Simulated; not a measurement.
Start of a relaxation of rock-salt BaO (1 1 1) on germanium (1 1 1) (film strained to the substrate, faces as cut), prepared with a machine-learned potential:

```yaml
crystal:
  lattice:
    - [4.07293, 0.00000, 0.02603]
    - [-2.03647, 3.52727, -0.01859]
    - [0.17487, -0.61373, 26.59634]
  atoms:
    - { symbol: Ge, position: [0.87333, 0.35211, 0.05779] }
    - { symbol: Ge, position: [0.45776, 0.57807, 0.11099] }
    - { symbol: Ge, position: [0.75224, 0.20844, 0.15815] }
    - { symbol: Ge, position: [0.62889, 0.20428, 0.25201] }
    - { symbol: Ge, position: [0.96013, 0.87248, 0.28370] }
    - { symbol: Ge, position: [0.97677, 0.81483, 0.37583] }
    - { symbol: Ge, position: [0.31086, 0.48335, 0.40977] }
    - { symbol: Ge, position: [0.31665, 0.99577, 0.49048] }
    - { symbol: Ba, position: [0.66457, 0.62849, 0.60624] }
    - { symbol: Ba, position: [0.34000, 0.97283, 0.72437] }
    - { symbol: Ba, position: [0.00803, 0.33738, 0.84240] }
    - { symbol: Ba, position: [0.66211, 0.70904, 0.96165] }
    - { symbol: O, position: [0.32977, 0.95506, 0.55789] }
    - { symbol: O, position: [0.00254, 0.29989, 0.67125] }
    - { symbol: O, position: [0.67333, 0.65452, 0.78979] }
    - { symbol: O, position: [0.33804, 0.02203, 0.90865] }
```

Computed with PBE (plane waves to 420 eV, PAW). No spin–orbit coupling; the runs are not spin-polarised. Its k-point mesh 7×7×1, Fermi–Dirac width 0.05 eV.

Held fixed: cell quantities a, b, gamma; free forces relaxed under 0.04 eV/Å.

**Question.** What does it relax into, and how much energy is released?

**Answer.** The energy falls by 1.073 eV, and the end has space group P1.

```yaml
crystal:
  lattice:
    - [4.07302, 0.00012, -0.00111]
    - [-2.03664, 3.52701, 0.03765]
    - [0.00443, -0.29366, 25.53491]
  atoms:
    - { symbol: Ge, position: [0.04308, 0.36889, 0.06510] }
    - { symbol: Ge, position: [0.69967, 0.68203, 0.10904] }
    - { symbol: Ge, position: [0.97451, 0.23148, 0.17641] }
    - { symbol: Ge, position: [0.37030, 0.02249, 0.24354] }
    - { symbol: Ge, position: [0.69929, 0.68030, 0.28196] }
    - { symbol: Ge, position: [0.71409, 0.70867, 0.37998] }
    - { symbol: Ge, position: [0.04760, 0.37544, 0.42635] }
    - { symbol: Ge, position: [0.38076, 0.04144, 0.47791] }
    - { symbol: Ba, position: [0.71388, 0.70675, 0.59450] }
    - { symbol: Ba, position: [0.38058, 0.03990, 0.71825] }
    - { symbol: Ba, position: [0.04591, 0.37265, 0.84169] }
    - { symbol: Ba, position: [0.71154, 0.70587, 0.96508] }
    - { symbol: O, position: [0.38025, 0.03956, 0.55129] }
    - { symbol: O, position: [0.04591, 0.37195, 0.66653] }
    - { symbol: O, position: [0.71116, 0.70456, 0.78991] }
    - { symbol: O, position: [0.37648, 0.03660, 0.91344] }
```
